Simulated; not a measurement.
# ZnSe under a change: Ge on a Se site, symmetric start

Consider a 16-atom supercell of ZnSe in the zinc blende structure (space group F-43m, No. 216; a = 5.634 Å) at its relaxed geometry.

Perturbation: one Se atom is replaced by Ge, atoms relaxed at fixed cell.

Level of theory: PBEsol, PAW, 420 eV (spin-orbit coupling left out). Γ-centred 4×4×4 mesh, Fermi–Dirac width 0.01 eV.

The largest displacement of a host atom from its site in the perfect cell amounts to 0.01 Å and the mean distance from the defect site to its nearest host atoms hardly moves (2.44 Å against 2.43 Å).

Final structure:

```
CELL_PARAMETERS angstrom
      0.00000     5.63351     5.63351
      5.63351     0.00000     5.63351
      5.63351     5.63351     0.00000
ATOMIC_POSITIONS crystal
  Ge 0.37500 0.37500 0.37500
  Se 0.37508 0.37508 0.87492
  Se 0.37508 0.87492 0.37508
  Se 0.37508 0.87492 0.87492
  Se 0.87492 0.37508 0.37508
  Se 0.87492 0.37508 0.87492
  Se 0.87492 0.87492 0.37508
  Se 0.87500 0.87500 0.87500
  Zn 0.99999 0.99999 0.99999
  Zn 0.99999 0.99999 0.50003
  Zn 0.99999 0.50003 0.99999
  Zn 0.00117 0.49961 0.49961
  Zn 0.50003 0.99999 0.99999
  Zn 0.49961 0.00117 0.49961
  Zn 0.49961 0.49961 0.00117
  Zn 0.49961 0.49961 0.49961
```

Other magnetic orders, which the real material may have, were not ruled out. In so small a cell the defect repeats every few ångströms: this is an ordered compound, not a dilute defect. The defect started on the symmetric site and kept its symmetry, so it may sit on a saddle. The defect cell is spin-polarised and ends with 0.3 μB, a fractional moment that hangs on the mesh and smearing.
